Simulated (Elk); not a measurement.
## Input and output of a self-consistent single point for PbF4 (I4/mmm, 5 atoms in the cell) (Elk)

Method of the run: PBEsol, all-electron FP-LAPW, Elk's shipped species files, default APW+lo basis (Elk 10.2.4).

This input was run:

```
tasks
  0

xctype
  22

stype
  0

swidth
  0.0001

maxscl
  100

scale
  9.512987517

avec
   -0.4320744372    0.4320744372    0.7915954532
    0.4320744372   -0.4320744372    0.7915954532
    0.4320744372    0.4320744372   -0.7915954532

atoms
  2
  'Pb.in'
  1
  0.0000000000  0.0000000000  0.0000000000    0.0 0.0 0.0
  'F.in'
  4
  0.7481500000  0.7481500000  0.0000000000    0.0 0.0 0.0
  0.2518500000  0.2518500000  0.0000000000    0.0 0.0 0.0
  0.5000000000  0.0000000000  0.5000000000    0.0 0.0 0.0
  0.0000000000  0.5000000000  0.5000000000    0.0 0.0 0.0

ngridk
  6 6 6
```

Log, with long lists cut:

```
│ Elk code version 10.2.4 │

All units are atomic (Hartree, Bohr, etc.)

│ Ground-state run starting from atomic densities │

Lattice vectors :
  -4.110318727       4.110318727       7.530437665
   4.110318727      -4.110318727       7.530437665
   4.110318727       4.110318727      -7.530437665

Unit cell volume      :    508.8985446
Brillouin zone volume :   0.4874256688

Muffin-tin inner radius fraction :   0.1000000000E-01

Nuclei treated as point charges

Species :    1 (Pb)
 parameters loaded from : Pb.in
 name : lead
 nuclear charge    :   -82.00000000
 electronic charge :    82.00000000
 atomic mass :    377702.4940
 muffin-tin radius :    2.183464180
 number of radial points in muffin-tin :    697
 atomic positions (lattice), magnetic fields (Cartesian) :
   1 :   0.00000000  0.00000000  0.00000000    0.00000000  0.00000000  0.00000000

Species :    2 (F)
 parameters loaded from : F.in
 name : fluorine
 nuclear charge    :   -9.000000000
 electronic charge :    9.000000000
 atomic mass :    34631.97042
 muffin-tin radius :    1.559617272
 number of radial points in muffin-tin :    297
 atomic positions (lattice), magnetic fields (Cartesian) :
   1 :  -0.25185000 -0.25185000  0.00000000    0.00000000  0.00000000  0.00000000
   2 :   0.25185000  0.25185000  0.00000000    0.00000000  0.00000000  0.00000000
   3 :   0.50000000  0.00000000  0.50000000    0.00000000  0.00000000  0.00000000
   4 :   0.00000000  0.50000000  0.50000000    0.00000000  0.00000000  0.00000000

Total number of atoms per unit cell :    5

Spin treatment :
 spin-unpolarised

Number of Bravais lattice symmetries :   16
Number of crystal symmetries         :   16
Crystal has inversion symmetry
Real symmetric eigensolver will be used

k-point grid :      6     6     6
k-point offset :    0.000000000       0.000000000       0.000000000
k-point set is reduced with full crystal symmetry group
Total number of k-points :       30

Muffin-tin radius times maximum |G+k| :    7.000000000
 using average radius
Maximum |G+k| for APW functions       :    4.155815404
Maximum (1/2)|G+k|²                   :    8.635400836
Maximum |G| for potential and density :    12.00000000
 potential will be trimmed for |G| > 2 gkmax
Constant for pseudocharge density :    7
Radial integration step length :    4

G-vector grid sizes :     40    40    40
Number of G-vectors :    14877

Maximum angular momentum used for
 APW functions                      :    8
 outer part of muffin-tin           :    6
 inner part of muffin-tin           :    1

Total nuclear charge    :   -118.0000000
Total core charge       :    76.00000000
Total valence charge    :    42.00000000
Total excess charge     :    0.000000000
Total electronic charge :    118.0000000

Effective Wigner radius, rₛ :    1.009764730

Number of empty states         :   20
Total number of valence states :   41
Total number of core states    :   76

Total number of local-orbitals :   47

Exchange-correlation functional :     22     0     0
 PBEsol, Phys. Rev. Lett. 100, 136406 (2008)
 gradient requirement :    1
 generalised gradient approximation (GGA)

Smearing type :    0
 Gaussian
Smearing width :   0.1000000000E-03
Effective electronic temperature (K) :    31.57750248

Mixing type :    3
 Broyden mixing, J. Phys. A: Math. Gen. 17, L317 (1984)

Kohn-Sham potential initialised from atomic data

│ Self-consistent loop started │
│ Loop number : 1 │
 total energy                :     -21314.4221482
│ Loop number : 2 │
 total energy                :     -21314.7639715
RMS change in Kohn-Sham potential (target) :    1.052093797     (  0.1000000000E-05)
Absolute change in total energy (target)   :   0.3418233430     (  0.1000000000E-03)
│ Loop number : 3 │
 total energy                :     -21314.6581392
RMS change in Kohn-Sham potential (target) :   0.9819927470     (  0.1000000000E-05)
Absolute change in total energy (target)   :   0.2037646089E-01 (  0.1000000000E-03)
│ Loop number : 4 │
 total energy                :     -21319.0257139
RMS change in Kohn-Sham potential (target) :   0.4257829175     (  0.1000000000E-05)
Absolute change in total energy (target)   :    4.362480546     (  0.1000000000E-03)
│ Loop number : 5 │
 total energy                :     -21320.9067983
RMS change in Kohn-Sham potential (target) :   0.1308971603     (  0.1000000000E-05)
Absolute change in total energy (target)   :    2.971704507     (  0.1000000000E-03)
│ Loop number : 6 │
 total energy                :     -21321.4928038
RMS change in Kohn-Sham potential (target) :   0.3935386077E-01 (  0.1000000000E-05)
Absolute change in total energy (target)   :    1.328931618     (  0.1000000000E-03)
│ Loop number : 7 │
 total energy                :     -21321.6112425
RMS change in Kohn-Sham potential (target) :   0.4240450053E-02 (  0.1000000000E-05)
Absolute change in total energy (target)   :   0.4506716399     (  0.1000000000E-03)
│ Loop number : 8 │
 total energy                :     -21321.6312930
RMS change in Kohn-Sham potential (target) :   0.1286941964E-02 (  0.1000000000E-05)
Absolute change in total energy (target)   :   0.1327184534     (  0.1000000000E-03)
│ Loop number : 9 │
 total energy                :     -21321.6084405
RMS change in Kohn-Sham potential (target) :   0.5479866824E-03 (  0.1000000000E-05)
Absolute change in total energy (target)   :   0.1032707053E-01 (  0.1000000000E-03)
│ Loop number : 10 │
 total energy                :     -21321.6023777
RMS change in Kohn-Sham potential (target) :   0.4474917205E-03 (  0.1000000000E-05)
Absolute change in total energy (target)   :   0.3480999210E-02 (  0.1000000000E-03)
│ Loop number : 11 │
 total energy                :     -21321.5904501
RMS change in Kohn-Sham potential (target) :   0.6347584019E-04 (  0.1000000000E-05)
Absolute change in total energy (target)   :   0.1279793002E-01 (  0.1000000000E-03)
│ Loop number : 12 │
 total energy                :     -21321.5895234
RMS change in Kohn-Sham potential (target) :   0.2813410962E-04 (  0.1000000000E-05)
Absolute change in total energy (target)   :   0.4126175234E-02 (  0.1000000000E-03)
│ Loop number : 13 │
 total energy                :     -21321.5894483
RMS change in Kohn-Sham potential (target) :   0.6668649917E-05 (  0.1000000000E-05)
Absolute change in total energy (target)   :   0.1106590047E-02 (  0.1000000000E-03)
│ Loop number : 14 │
 total energy                :     -21321.5892807
RMS change in Kohn-Sham potential (target) :   0.1347664927E-05 (  0.1000000000E-05)
Absolute change in total energy (target)   :   0.4442730060E-03 (  0.1000000000E-03)
│ Loop number : 15 │
 total energy                :     -21321.5892519
RMS change in Kohn-Sham potential (target) :   0.3610135115E-06 (  0.1000000000E-05)
Absolute change in total energy (target)   :   0.1398466229E-03 (  0.1000000000E-03)
│ Loop number : 16 │
 total energy                :     -21321.5892414
RMS change in Kohn-Sham potential (target) :   0.1735389420E-06 (  0.1000000000E-05)
Absolute change in total energy (target)   :   0.4542424722E-04 (  0.1000000000E-03)
Convergence targets achieved

│ Loop number : 17 │

Energies :
 Fermi                       :    -0.416708609304E-01
 sum of eigenvalues          :     -13154.0082357
 electron kinetic            :      24758.1098079
 core electron kinetic       :      24527.4736578
 Coulomb                     :     -45654.5814385
 Coulomb potential           :     -37352.7929242
 nuclear-nuclear             :     -1279.20222927
 electron-nuclear            :     -51397.9654942
 Hartree                     :      7022.58628501
 Madelung                    :     -26978.1849764
 xc potential                :     -559.325119388
 exchange                    :     -418.055325572
 correlation                 :     -7.06228540024
 total energy                :     -21321.5892416

Density of states at Fermi energy :   0.8338164355E-05
 (states/Hartree/unit cell)

Estimated indirect band gap :   0.6370580512E-01
 from k-point     13 to k-point      1
Estimated direct band gap   :   0.6999609857E-01
 at k-point      1

Charges :
 core                        :    76.00000000
 valence                     :    42.00000000
 interstitial                :    7.130456429
 muffin-tins (core leakage)
  species :    1 (Pb)
   atom    1                 :    78.54683395     (  0.2135778390E-01)
  species :    2 (F)
   atom    1                 :    8.057175006     (  0.1227932778E-07)
   atom    2                 :    8.057175006     (  0.1227932778E-07)
   atom    3                 :    8.104179805     (  0.1235129998E-07)
   atom    4                 :    8.104179805     (  0.1235129998E-07)
 total in muffin-tins        :    110.8695436
 total calculated charge     :    118.0275536
 total charge                :    118.0000000
 error                       :   0.2755355870E-01

│ Self-consistent loop stopped │
```

The run converged in 17 iterations. The count includes the last loop, which Elk runs after its targets are met.

The starting cell comes from a database of computed structures (which also holds hypothetical and non-ambient phases and stackings), without a prior relaxation at this level. Its lattice was rescaled by a random factor within 2.5 % of one. Spin-orbit coupling is off. Values depend on the basis (sphere radii, cutoffs, local orbitals), which need not be converged.

Cost on one core of a shared machine: roughly 2 min.
